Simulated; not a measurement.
**A computed series for ZnSe: point defects**

Consider an 8-atom supercell of ZnSe in the zinc blende structure (space group F-43m, No. 216; a = 5.733 Å) at its relaxed geometry.

One neutral defect a cell, atoms relaxed at fixed cell.

Computed with PBE, PAW, 420 eV (no spin-orbit coupling), earlier PAW set.

```tsv
variant	largest displacement of a host atom from its site in the perfect cell	pressure
perfect supercell	–	0.0 GPa
Se vacancy, symmetric start	0.10 Å	-2.9 GPa
Zn vacancy	[?]	-2.1 GPa
Se on a Zn site (antisite)	0.30 Å	[?]
Zn interstitial (started 2.48 Å from the nearest host atom)	[?]	7.7 GPa
```

Question: Some entries are withheld; estimate them.

Answer: 
- Zn vacancy, largest displacement of a host atom from its site in the perfect cell: 0.00 Å
- Se on a Zn site (antisite), pressure: 3.1 GPa
- Zn interstitial (started 2.48 Å from the nearest host atom), largest displacement of a host atom from its site in the perfect cell: 0.09 Å

Other magnetic orders, which the real material may have, were not ruled out. The cell is small, so the values are those of an ordered compound at a high defect concentration; dilute-limit values will differ. The mesh was chosen for an insulator and is coarse for the gapless case. Defects with a symmetric start kept the site's symmetry and may sit on a saddle; the others started slightly shaken. Starting moments died away, wholly or in part, for Se vacancy, Se on a Zn site (antisite) and Zn interstitial (started 2.48 Å from the nearest host atom); another magnetic solution may exist.
